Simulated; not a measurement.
Functionals compared on H on the 1x1 (111) surface of ceria (cut with top plane O), one in a 2x2 cell, started at the site 'over O at depth 1.6 Å', in the program (plane waves, PAW). The structure was relaxed with PBE; the other rows are single points on it, each with its references at the same level. Cutoff 420 eV (500 eV for r2SCAN). The H atom did not bond: held on its axis by the start's symmetry, it ended 1.15 Å above the top O layer and 2.5 Å from the nearest O atoms. The adsorption energies are thus those of a nearly free H atom against ½ H2, not of the hydroxyl that H forms on ceria.

Model: 37-atom slab, 7.8 Å thick at the start under the adsorbate (thin: gaps and levels are the slab's own), 3x3x1 mesh, Fermi-Dirac 0.01 eV, dipole correction, 16 atoms held, the rest relaxed; start symmetry kept, larger cells not searched; spin-polarised, ending with about 1.0 μB a cell; orders that need a larger cell were not tried, no spin-orbit, no U, no dispersion correction. These notes are the PBE run's. RPBE: The program's check for a lower electronic state was not made. r2SCAN: The program's check for a lower electronic state was not made. HSE06: The program's check for a lower electronic state was not made. Adsorption energies are against ½ H2(g). A negative adsorption energy means that the adsorbate is more stable on the surface than in its reference.

```json
[
 {"functional": "PBE", "adsorption energy (eV)": "2.26", "gap of the slab on its k-mesh (eV)": "1.36", "highest filled level below the top vacuum level (eV)": "5.96", "magnetic moment of the cell (μB)": "1.00"},
 {"functional": "RPBE", "adsorption energy (eV)": "?", "gap of the slab on its k-mesh (eV)": "?", "highest filled level below the top vacuum level (eV)": "?", "magnetic moment of the cell (μB)": "1.00"},
 {"functional": "r2SCAN", "adsorption energy (eV)": "2.19", "gap of the slab on its k-mesh (eV)": "1.71", "highest filled level below the top vacuum level (eV)": "6.31", "magnetic moment of the cell (μB)": "1.00"},
 {"functional": "HSE06", "adsorption energy (eV)": "2.30", "gap of the slab on its k-mesh (eV)": "2.92", "highest filled level below the top vacuum level (eV)": "6.91", "magnetic moment of the cell (μB)": "1.00"}
]
```

What belongs in the gaps?


- RPBE, adsorption energy (eV): 2.39
- RPBE, gap of the slab on its k-mesh (eV): 1.39
- RPBE, highest filled level below the top vacuum level (eV): 5.87

The program is a code for electronic structure.
